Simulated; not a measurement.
**A computed series for Mo: response to strain**

The parent structure is Mo in the bcc (W type) structure (space group Im-3m, No. 229; relaxed with 0.1 eV smearing).

```
CELL_PARAMETERS angstrom
     -1.58059     1.58059     1.58059
      1.58059    -1.58059     1.58059
      1.58059     1.58059    -1.58059
ATOMIC_POSITIONS crystal
  Mo 0.00000 0.00000 0.00000
```

Cartesian axes are those of the cell as printed.

Strains are applied to the cell and any free atomic positions relax; under biaxial strain the out-of-plane vector relaxes too.

Level of theory: DFT with PBE, PAW potentials and a 420 eV plane-wave cutoff, scalar-relativistic without spin-orbit coupling, earlier PAW set.

Candidates:
(a) tensor shear ε_xy = −2.69 %
(b) biaxial strain −1.29 %, plane normal [110], relaxed out of plane
(c) tensor shear ε_xz = −0.94 %
(d) uniaxial strain ε_xx = −4.09 %
(e) strain tensor (xx, yy, zz, yz, xz, xy) = (+0.34, −0.62, +0.03, −1.55, −0.30, +0.49) %

Notes on the quantities. energy relative to the base: free energy F.

### Question
Order them by energy relative to the base, lowest first.

### Answer
(c) tensor shear ε_xz = −0.94 % (+1.7 meV/atom), (e) strain tensor (xx, yy, zz, yz, xz, xy) = (+0.34, −0.62, +0.03, −1.55, −0.30, +0.49) % (+6.1 meV/atom), (b) biaxial strain −1.29 %, plane normal [110], relaxed out of plane (+7.3 meV/atom), (a) tensor shear ε_xy = −2.69 % (+14 meV/atom), (d) uniaxial strain ε_xx = −4.09 % (+41 meV/atom)

Stability against distortions was not tested. The final runs are not spin-polarised.
